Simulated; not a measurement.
## Worked example: self-consistent single point of ZrMo2 (Fd-3m, 6 atoms in the cell) in the unnamed code

Level of theory: LDA (PW92), PAW files made with PBE (plane waves; the unnamed code).

This input was run:

Unnamed-code input:
```yaml
crystal:
  lattice:
    - [0.000000, 3.802080, 3.802080]
    - [3.802080, 0.000000, 3.802080]
    - [3.802080, 3.802080, 0.000000]
  atoms:
    - { symbol: Zr, position: [0.250000, 0.250000, 0.250000] }
    - { symbol: Zr, position: [0.000000, 0.000000, 0.000000] }
    - { symbol: Mo, position: [0.625000, 0.125000, 0.625000] }
    - { symbol: Mo, position: [0.625000, 0.625000, 0.625000] }
    - { symbol: Mo, position: [0.125000, 0.625000, 0.625000] }
    - { symbol: Mo, position: [0.625000, 0.625000, 0.125000] }
basis:
  ecutwfc: 420.0
kpoints:
  mp_grid: { grid: [5, 5, 5] }
hamiltonian:
  xc: lda
  pseudopotentials: { paw: { folder: ./paw }, kind: paw }
scf:
  occupations: { method: fermi_dirac, width: 0.1 }
output:
  forces: true
  eigenvalues: true
  stress: true
```

Output, abridged:

```
WARN dft: RAYON_NUM_THREADS=1 ignored (pool sized by the plan → 1); use --threads N
Pseudopotentials: kind: paw
Pseudopotential: Zr, paw, valence charge 12
Pseudopotential: Mo, paw, valence charge 14
Crystal: 6 atoms, lattice volume = 109.924 Å³
Basis set: ecut = 420 eV, 2109 PW (Γ)
Bands: 48, of which v1, the nominal top of the filled ones, is band 40 counted from 1 (39 counted from 0)
Symmetry: 48 space group operations
Space group: Fd-3m (ITA 227), of the structure as read, at distance tolerance 4.8e-5 Å
k-points: 10 of 125
PAW frozen core: Zr, regenerated for the run's functional, and the local potential with it
PAW frozen core: Mo, regenerated for the run's functional, and the local potential with it
Initial density: superposition of atomic densities (chi_scale 0.1, normalization cell, long waves kept (reshape's long-wave potential 0.00 eV rms))
Initial wavefunctions: pseudopotential atomic-orbital guess
Eigensolver: davidson
Functional: x = slater, c = lda
SCF iter   1: F=—  HF=-27541.117058 eV  |F-HF|=—  |Δ(HF+E_count)|=         —  Δρ=1.80e-1  dr2=9.90e1  ethr=3.10e-3  ⟨swp⟩=5.0  Hψ=1621  notcnv=0
all-band conjugate gradients solve this SCF's bands
preconditioner: auto → Resta (q_TF=auto, 2.588 Å⁻¹)
SCF iter   2: F=—  HF=-27529.898337 eV  |F-HF|=—  |Δ(HF+E_count)|=    1.12e1  Δρ=8.54e-2  dr2=2.08e1  ethr=3.10e-3  ⟨swp⟩=3.3  Hψ=1029  notcnv=0  defer=1
preconditioner: auto → Kerker (q_TF=auto, 2.588 Å⁻¹)
SCF iter   3: F=—  HF=-27527.179143 eV  |F-HF|=—  |Δ(HF+E_count)|=    2.72e0  Δρ=1.38e-2  dr2=1.92e-1  ethr=3.10e-3  ⟨swp⟩=4.3  Hψ=1169  notcnv=0
SCF iter   4: F=—  HF=-27527.159868 eV  |F-HF|=—  |Δ(HF+E_count)|=   1.93e-2  Δρ=3.77e-3  dr2=1.68e-2  ethr=2.40e-4  ⟨swp⟩=2.4  Hψ=1022  notcnv=0
SCF iter   5: F=—  HF=-27527.156263 eV  |F-HF|=—  |Δ(HF+E_count)|=   3.60e-3  Δρ=1.28e-3  dr2=1.70e-3  ethr=2.11e-5  ⟨swp⟩=2.4  Hψ=695  notcnv=0
SCF iter   6: F=—  HF=-27527.155852 eV  |F-HF|=—  |Δ(HF+E_count)|=   4.11e-4  Δρ=1.52e-4  dr2=3.21e-5  ethr=2.12e-6  ⟨swp⟩=2.1  Hψ=729  notcnv=0
SCF iter   7: F=—  HF=-27527.155842 eV  |F-HF|=—  |Δ(HF+E_count)|=   9.31e-6  Δρ=2.29e-5  dr2=5.09e-7  ethr=4.01e-8  ⟨swp⟩=2.0  Hψ=775  notcnv=0
SCF iter   8: F=-27527.155842 eV  HF=-27527.155842 eV  |F-HF|=1.02e-8  |Δ(HF+E_count)|=   1.19e-7  Δρ=4.01e-6  dr2=1.86e-8  ethr=1.25e-10  ⟨swp⟩=7.8  Hψ=2165  notcnv=0
SCF 1 converged in 8 iterations: F = -27527.155842 eV  dr2 = 1.86e-8
SCF converged after 8 iterations
Free energy (F): -27527.155842 eV
Harris-Foulkes:  -27527.155842 eV  (|F-HF|=1.02e-8)
Internal energy: -27527.030665 eV  (E = F + TS)
E sigma→0 (E₀):  -27527.093253 eV
Entropy (-TS):   -0.125177 eV (-20.863 meV/atom)
Fermi energy:    17.175627 eV
--- Per-component energies (eV) ---
  E_band       = -518.261429
  E_kinetic    = 2319.770415
  E_local      = -4887.716076  (includes V_loc(G=0)·N_el)
  E_nonlocal   = 769.763844
  E_hartree    = 1684.251153
  E_xc         = -1007.023344
  E_vxc        = -1241.067476  (∫ρ·V_xc dr)
  E_paw        = -18116.899467  (= ΣΔE_a)
  E_vpaw       = -847.510732  (= ΣTr[D̂ρ^β])
  E_aug_tail   = 0.000136  (compensation charges beyond the density's cutoff)
  E_ewald      = -8291.809387
  E_core_change = 2.632062  (= ΣΔE_core)
  E_smearing   = -0.125177  (= −TS)
  E_closure    = -0.000000  (closes the sum)
  Σ components = -27527.155842   (vs F -27527.155842, Δ=0.00e0)
--- Forces (eV/Å), atoms counted from 1 ---
  atom   1  Zr     0.00000000    -0.00000000    -0.00000000
   [... zero for the other atoms too ...]
  max |Σ_I F_I| component: 1.27e-17 eV/Å
--- Stress (GPa, compression-positive) ---
       -9.186263      -0.000000       0.000000
       -0.000000      -9.186263       0.000000
        0.000000      -0.000000      -9.186263
  P = ⅓ Tr σ = -9.1863 GPa (-91.863 kbar)
  The stress holds the Pulay correction. Without it, at fixed plane waves, as pw.x and ABINIT print it: P = -9.1916 GPa
--- Band table (eV; the first three rows and the last of 10) ---
  k-point 0: bands = ["-43.4101", "-43.1392", "-43.1392", "-43.1392", "-31.1793", "-31.1116", "-18.5941", "-17.8082", "-17.8082", "-17.8082", "-17.5560", "-17.5560", "-16.9554", "-16.9554", "-16.9554", "-16.7962", "-16.7962", "-16.7962", "-9.3491", [...]
  k-point 1: bands = ["-43.3917", "-43.1586", "-43.1393", "-43.1393", "-31.1749", "-31.1164", "-18.4990", "-17.7768", "-17.7654", "-17.7654", "-17.5305", "-17.5305", "-17.0159", "-17.0159", "-16.9553", "-16.9412", "-16.8118", "-16.8118", "-9.3512", [...]
  k-point 2: bands = ["-43.3525", "-43.1992", "-43.1393", "-43.1393", "-31.1655", "-31.1265", "-18.3267", "-17.7070", "-17.7070", "-17.6285", "-17.4105", "-17.4105", "-17.2917", "-17.1940", "-17.1940", "-16.9552", "-16.8246", "-16.8246", "-9.3542", [...]
  k-point 9: bands = ["-43.3100", "-43.2424", "-43.1395", "-43.1394", "-31.1548", "-31.1376", "-18.1030", "-17.8283", "-17.6052", "-17.5081", "-17.4902", "-17.4431", "-17.2593", "-17.2222", "-17.1759", "-17.0386", "-16.9386", "-16.8961", "-9.3852", [...]
```

The run converged in 8 iterations.

The starting cell comes from a database of computed structures (which also holds hypothetical and non-ambient phases and stackings), without a prior relaxation at this level. Spin polarisation is off. With a pressure of about -9 GPa the cell is away from its equilibrium volume at this level. The unnamed code's pressure includes its estimate of the finite-basis (Pulay) stress.
